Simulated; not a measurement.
Base system: SiO2 (space group P4_2/nmc, No. 137; a = 2.836 Å, c = 9.691 Å).

Method: PBE (plane waves to 420 eV, PAW, no spin-orbit coupling).

For the base:

The width of the top valence band is 0.58 eV and the band gap is 5.04 eV.

Perturbation: the cell is scaled by 1.0584 in all directions, atoms relaxed at fixed cell.

Q: What happens to the largest internal atomic displacement?

A: The largest internal atomic displacement is 0.139 Å.

Q: How does this affect the energy relative to the base?

A: The energy rises by 78 meV/atom.

Q: Predict the new width of the top valence band.

A: The width of the top valence band shrinks by 0.07 eV (0.58 eV → 0.51 eV).

Q: Predict the new band gap.

A: The band gap shrinks by 1.10 eV, from 5.04 eV to 3.94 eV.

Relaxations keep the symmetry of their start, so a distortion to a lower symmetry or another phase is not found. The cell may lie outside the range where this phase exists. The base is a generated model structure of separate sheets of corner-sharing SiO4 tetrahedra, stacked along c with no Si–O bonds between them; PBE lacks the dispersion forces that would hold them together. SiO2 need not exist in this form.

The program is an electronic-structure code.
